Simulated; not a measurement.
**Effective masses and thermopower of ZrS₂ (P-3m1)**

Data:

```
ZrS2
1.0
    3.68013     0.00000     0.00000
   -1.84006     3.18708     0.00000
    0.00000     0.00000     5.93395
Zr S
1 2
Direct
  0.00000   0.00000   0.00000
  0.66667   0.33333   0.75758
  0.33333   0.66667   0.24242
```

Method: r2SCAN+D4 with spin-orbit coupling, rigid bands (plane waves, PAW). How the cell was made: cell and atoms relaxed with r2SCAN+d4.

```json
{
 "band_gap": "1.25 eV",
 "electron conductivity mass (300 K, dilute)": "0.56 (x), 0.56 (y), 2.2 (z) mₑ",
 "hole conductivity mass (300 K, dilute)": "2.7 (x), 2.7 (y), 0.38 (z) mₑ",
 "effective density of states N_c (300 K)": "8.0e19 cm⁻³",
 "effective density of states N_v (300 K)": "1.6e20 cm⁻³",
 "density_of_states_mass_electrons": "2.2 mₑ",
 "density_of_states_mass_holes": "3.4 mₑ",
 "Seebeck coefficient, n-type 1e19 cm⁻³, 300 K": "-395 μV/K",
 "Seebeck coefficient, p-type 1e19 cm⁻³, 300 K": "418 μV/K",
 "best p-type power factor at 300 K for τ = 10 fs (best axis; densities from 1e16 to 1e21 cm⁻³ tried, whether or not they can be reached)": "27 μW/(cm·K²) at 1e20 cm⁻³"
}
```

Rigid bands; masses and Seebeck coefficients take one relaxation time τ for all states and one kind of carrier; polarons and phonon drag are left out. Geometry: cell and atoms relaxed with r2SCAN+D4.

Computed structure with no diffraction record at hand here (it may be known, metastable or hypothetical): ZrS2 (P-3m1).
